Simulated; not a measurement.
Start from K2NiO2 (space group I4/mmm, No. 139; ferromagnetic).

Space group I4/mmm (No. 139); a = b = 3.917 Å, c = 12.617 Å, α = β = γ = 90.00°

| atom | site | symmetry | x | y | z |
|---|---|---|---|---|---|
| K | 4e | 4mm | 0.0000 | 0.0000 | 0.3475 |
| Ni | 2a | 4/mmm | 0.0000 | 0.0000 | 0.0000 |
| O | 4e | 4mm | 0.0000 | 0.0000 | 0.1334 |
(The calculation used a cell of 5 atoms; values per cell refer to that cell.)

Calculations: PBEsol/PAW, no spin-orbit coupling.

Before the change:

* **Magnetic state**: ferromagnetic
* **Largest site moment**: 1.17 μB
* **Volume per atom**: 19.35 Å³

One thing is altered: the moments start antiparallel in the pattern ↑↓ in a 10-atom cell (cell doubled with q = (1/2, 1/2, 1/2) in the reciprocal basis of the base), and the cell is relaxed again.

Starting cell:

```
CELL_PARAMETERS angstrom
     -3.91663     0.00000     0.00000
      0.00000    -3.91663     0.00000
      0.00000     0.00000    12.61672
ATOMIC_POSITIONS crystal
  K  0.00000 0.00000 0.65251
  K  0.50000 0.50000 0.15251
  K  0.00000 0.00000 0.34749
  K  0.50000 0.50000 0.84749
  Ni 0.00000 0.00000 0.00000
  Ni 0.50000 0.50000 0.50000
  O  0.00000 0.00000 0.13339
  O  0.50000 0.50000 0.63339
  O  0.00000 0.00000 0.86661
  O  0.50000 0.50000 0.36661
```

The run started spin-polarised, with the two Ni moments set antiparallel.

Q: Estimate the effect on the gap character, magnetic state, largest site moment, energy relative to the base and volume per atom.

A: The gap character (in this cell's own zone, which can be folded) is indirect, A → X; the magnetic state becomes antiferromagnetic (moments cancel) (base: ferromagnetic); the largest site moment is still 1.17 μB; the energy stays essentially unchanged; the volume per atom stays 19.35 Å³.

Other magnetic orders, which the real material may have, were not ruled out. Whether these cells are dynamically stable was not tested. No Hubbard U is applied.
